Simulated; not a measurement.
The starting structures come from a database of crystals and need not be the phases stable at ambient conditions.

## Evanescent states of RbP(HO₂)₂ (I-42d, not sure to be the ambient phase, 16 atoms a cell, 13.1 Å³ an atom) along the normal of (001)

All values below come from PBEsol (plane waves, PAW).

Symmetry holds each H midway between two O atoms here; in the real crystal of this symmetry the protons are disordered over off-centre sites. The gap is the functional's own. No spin-orbit coupling. Mid-gap values are interpolated on the energy grid.

Energies count from the valence-band top; κ is the least over a 4×4 mesh across the current.

```csv
E (eV),κ (1/Å),where
0.12,0.373,off Γ
0.38,0.475,Γ
0.62,0.488,Γ
0.88,0.498,Γ
1.12,0.504,Γ
1.38,…,Γ
1.62,…,Γ
1.88,…,Γ
2.12,0.504,Γ
2.38,0.498,Γ
2.62,…,Γ
2.88,…,Γ
3.12,…,Γ
3.38,…,Γ
3.62,…,Γ
3.88,…,Γ
4.12,…,Γ
4.38,0.358,Γ
4.62,0.322,Γ
4.88,0.279,Γ
5.12,0.222,Γ
5.38,0.134,Γ
```

Problem. Fill in the missing entries.

Solution. 
- 1.38, κ (1/Å): 0.508
- 1.62, κ (1/Å): 0.509
- 1.88, κ (1/Å): 0.508
- 2.62, κ (1/Å): 0.490
- 2.88, κ (1/Å): 0.480
- 3.12, κ (1/Å): 0.467
- 3.38, κ (1/Å): 0.452
- 3.62, κ (1/Å): 0.434
- 3.88, κ (1/Å): 0.412
- 4.12, κ (1/Å): 0.387
